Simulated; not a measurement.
An input (PBEsol, no spin-orbit coupling):

Input:
```yaml
crystal:
  lattice:
    - [0, 2.10974161, 2.10974161]
    - [2.10974161, 0, 2.10974161]
    - [2.10974161, 2.10974161, 0]
  atoms:
    - { symbol: Ga, position: [0.5, 0.5, 0.5] }
    - { symbol: N, position: [0, 0, 0] }
basis: { ecutwfc: 420, ecutrho_ratio: 4, xc_grid: 2, fft_grid_basis: typed }
kpoints: { mp_grid: { grid: [31, 31, 31] } }
hamiltonian:
  xc: pbesol
  dispersion: none
  pseudopotentials: { kind: paw }
total_charge: 0.056343
scf: { occupations: { method: fermi_dirac, width: 0.0259 }, convergence: { dr2_threshold: 0.0000000002 } }
relax: { f_tol: 0.005, max_steps: 30 }
output: { forces: true, stress: true }
checkpoint: { write: state.ck, write_every: 1000 }
```

Problem. Which symmetry and how many k-points will the program report, and about how many plane waves at Γ?

Solution. Space group Fm-3m (ITA 225) with 48 operations, k-points 816 of 29791, and 339 plane waves at Γ.

Carriers are added with a uniform compensating background; total energy and stress of such cells depend on the potential's zero and are not compared; many-body gap narrowing is missing at this level. No phonon test of stability was made. The cell was made from GaN in the rock salt structure (space group Fm-3m, No. 225; a model cell) by this change: holes 3.0×10^21 cm⁻³. This is not the structure that GaN has at room temperature and ambient pressure.
